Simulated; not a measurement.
Take AgRhO$_{2}$ (space group R-3m, No. 166; a = 3.106 Å, c = 18.852 Å (hexagonal axes); a model cell, its experimental status unchecked) as the base.

(Cell as relaxed with PBE.)

Levels (PAW): PBE (420 eV, no spin-orbit coupling); PBEsol (420 eV, no spin-orbit coupling).

Each level relaxes its own structure.

```csv
base,PBE,PBEsol
volume per atom,13.13 Å³,12.50 Å³
lattice parameter a,3.106 Å,3.054 Å
band gap,0.45 eV,0.42 eV
```

It is then changed as follows: cell and atoms relaxed at a pressure of 3 GPa.

```tsv
quantity	PBE	PBEsol
band gap	0.47 eV	0.44 eV
lattice parameter a	3.080 Å	3.030 Å
c/a ratio	6.097	6.114
```

PBE's band gap lies 0.03 eV above PBEsol's; PBE's lattice parameter a lies 0.050 Å above PBEsol's (1.6 %); PBE's c/a ratio lies 0.017 below PBEsol's. Neither level is exact; PBEsol is the comparison here, not a measurement.

Load acts through the strain it causes; cell and atoms are relaxed under it. No phonon test of stability was made.
